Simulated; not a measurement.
Start from CuI in the wurtzite structure (space group P6_3mc, No. 186).

```
CuI
1.0
    4.18699     0.00000     0.00000
   -2.09349     3.62604     0.00000
    0.00000     0.00000     6.89779
Cu I
2 2
Direct
  0.66667   0.33333   0.87373
  0.33333   0.66667   0.37373
  0.66667   0.33333   0.50127
  0.33333   0.66667   0.00127
```

Level of theory: PBEsol, no SOC.

Base values:

Gap between the host's bands: 1.22 eV
Gap character: direct at Γ

It is then changed as follows: 0.524 electrons added to each cell, a density of 5.0×10^21 cm⁻³, with a uniform compensating background at fixed cell and a 300 K Fermi–Dirac width.

### Question
What does the calculation give for the Fermi level from band edge after the change?

### Answer
The Fermi level relative to the doped band's edge (positive inside the band; to 0.05 eV) is +1.35 eV.

### Question
Estimate the effect on the gap between the host's bands.

### Answer
The gap between the host's bands decreases by 0.11 eV, from 1.22 eV to 1.11 eV.

### Question
How does this affect the gap character?

### Answer
The gap character is still direct at Γ.

Charged cell with a jellium background: band edges are those of the host's band count, energies are not comparable with the neutral cell, and many-body gap narrowing is missing. Spin-orbit coupling, missing from the scalar runs, can matter with I. No phonon test of stability was made. All final runs are without spin polarisation. This is not the structure that CuI has at room temperature and ambient pressure.
